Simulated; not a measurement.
Starting structure for Sr on the 1x1 (100) surface of rock-salt TiN (cut with top plane N + Ti), one in a 2x2 cell, started at the site 'top N'.

Host crystal: rock-salt TiN, a metal or without a clear band gap (PBE).

```
CELL_PARAMETERS angstrom
      6.00603     0.00000     0.00000
      0.00000     6.00603     0.00000
      0.00000     0.00000    25.50000
ATOMIC_POSITIONS crystal
  N  0.00000 0.00000 0.37332
  N  0.00000 0.50000 0.37332
  N  0.50000 0.00000 0.37332
  N  0.50000 0.50000 0.37332
  Ti 0.25000 0.25000 0.37990
  Ti 0.25000 0.75000 0.37990
  Ti 0.75000 0.25000 0.37990
  Ti 0.75000 0.75000 0.37990
  N  0.25000 0.25000 0.45741
  N  0.25000 0.75000 0.45741
  N  0.75000 0.25000 0.45741
  N  0.75000 0.75000 0.45741
  Ti 0.00000 0.00000 0.45964
  Ti 0.00000 0.50000 0.45964
  Ti 0.50000 0.00000 0.45964
  Ti 0.50000 0.50000 0.45964
  N  0.00000 0.00000 0.54259
  N  0.00000 0.50000 0.54259
  N  0.50000 0.00000 0.54259
  N  0.50000 0.50000 0.54259
  Ti 0.25000 0.25000 0.54036
  Ti 0.25000 0.75000 0.54036
  Ti 0.75000 0.25000 0.54036
  Ti 0.75000 0.75000 0.54036
  N  0.25000 0.25000 0.62668
  N  0.25000 0.75000 0.62668
  N  0.75000 0.25000 0.62668
  N  0.75000 0.75000 0.62668
  Ti 0.00000 0.00000 0.62010
  Ti 0.00000 0.50000 0.62010
  Ti 0.50000 0.00000 0.62010
  Ti 0.50000 0.50000 0.62010
  Sr 0.25000 0.25000 0.73649
```

Calculation: PBE (plane waves to 420 eV, PAW).

Model: 33-atom slab, 6.5 Å thick at the start under the adsorbate (thin: gaps and levels are the slab's own), 5x5x1 mesh, Fermi-Dirac 0.1 eV, dipole correction, 16 atoms held, the rest relaxed; start symmetry kept, larger cells not searched; no spin, no spin-orbit, no U, no dispersion correction. Held atoms (counted from 1): 1, 2, 3, 4, 5, 6, 7, 8, 9, 10, 11, 12, 13, 14, 15, 16.

**Question.** Which atoms move most when this structure relaxes, how far, and what energy is gained?

**Answer.** the energy falls by 0.11 eV. At the end it is bonded to N + 4 Ti. In PBE it is, or lies within 0.03 eV of, the lowest of the starts that converged. Moves over a fifth of the largest (Å, atoms counted from 1):

```json
[
 {"atom": "Sr33", "Δx": "0.00", "Δy": "0.00", "Δz": "-0.17"},
 {"atom": "N25", "Δx": "0.00", "Δy": "0.00", "Δz": "0.09"},
 {"atom": "Ti21", "Δx": "0.00", "Δy": "0.00", "Δz": "0.08"}
]
```

Path of the relaxation:

| step | E − E_final (eV) | largest force component (eV/Å) |
|---|---|---|
| 1 | 0.110 | 0.517 |
| 2 | 0.031 | 0.377 |
| 3 | 0.005 | 0.172 |
| 4 | 0.002 | 0.102 |
| 6 | 0.000 | 0.036 |
| 7 | 0.000 | 0.005 |
